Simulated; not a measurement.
Start of a relaxation of (MgTe)6/(CdSe)6 zinc blende (001) superlattice on CdSe (MgTe and CdSe held in this type, which need not be the stable form):

```xyz
24
Lattice="4.3817 0.0000 0.0000 0.0000 4.3817 0.0000 0.0000 0.0000 38.6951" Properties=species:S:1:pos:R:3 pbc="T T T"
Mg     0.0000     0.0000     0.0000
Te     2.1908     0.0000     1.6759
Mg     2.1908     2.1908     3.3518
Te     0.0000     2.1908     5.0277
Mg     0.0000     0.0000     6.7036
Te     2.1908     0.0000     8.3795
Mg     2.1908     2.1908    10.0553
Te     0.0000     2.1908    11.7312
Mg     0.0000     0.0000    13.4071
Te     2.1908     0.0000    15.0830
Mg     2.1908     2.1908    16.7589
Te     0.0000     2.1908    18.4348
Cd     0.0000     0.0000    20.0471
Se     2.1908     0.0000    21.5958
Cd     2.1908     2.1908    23.1445
Se     0.0000     2.1908    24.6932
Cd     0.0000     0.0000    26.2419
Se     2.1908     0.0000    27.7906
Cd     2.1908     2.1908    29.3393
Se     0.0000     2.1908    30.8880
Cd     0.0000     0.0000    32.4367
Se     2.1908     0.0000    33.9854
Cd     2.1908     2.1908    35.5341
Se     0.0000     2.1908    37.0828
```

Computed with PBE (plane waves to 420 eV, PAW). No spin–orbit coupling. Its k-point mesh 6×6×1, Fermi–Dirac width 0.01 eV.

Held fixed: cell quantities a, b, angles; free forces relaxed under 0.02 eV/Å.

### Question
What does it relax into, and how much energy is released?

### Answer
The energy falls by 0.172 eV, and the end has space group Pmm2, which the start had and the run cannot lower.

```xyz
24
Lattice="4.3817 0.0000 0.0000 0.0000 4.3817 0.0000 0.0000 0.0000 39.1996" Properties=species:S:1:pos:R:3 pbc="T T T"
Mg     0.0000     0.0000    -0.2182
Te     2.1908     0.0000     1.4997
Mg     2.1908     2.1908     3.2178
Te     0.0000     2.1908     4.9415
Mg     0.0000     0.0000     6.6627
Te     2.1908     0.0000     8.3864
Mg     2.1908     2.1908    10.1083
Te     0.0000     2.1908    11.8328
Mg     0.0000     0.0000    13.5552
Te     2.1908     0.0000    15.2792
Mg     2.1908     2.1908    17.0024
Te     0.0000     2.1908    18.7159
Cd     0.0000     0.0000    20.5006
Se     2.1908     0.0000    22.0559
Cd     2.1908     2.1908    23.6065
Se     0.0000     2.1908    25.1551
Cd     0.0000     0.0000    26.7037
Se     2.1908     0.0000    28.2534
Cd     2.1908     2.1908    29.8007
Se     0.0000     2.1908    31.3498
Cd     0.0000     0.0000    32.8962
Se     2.1908     0.0000    34.4453
Cd     2.1908     2.1908    35.9935
Se     0.0000     2.1908    37.5547
```
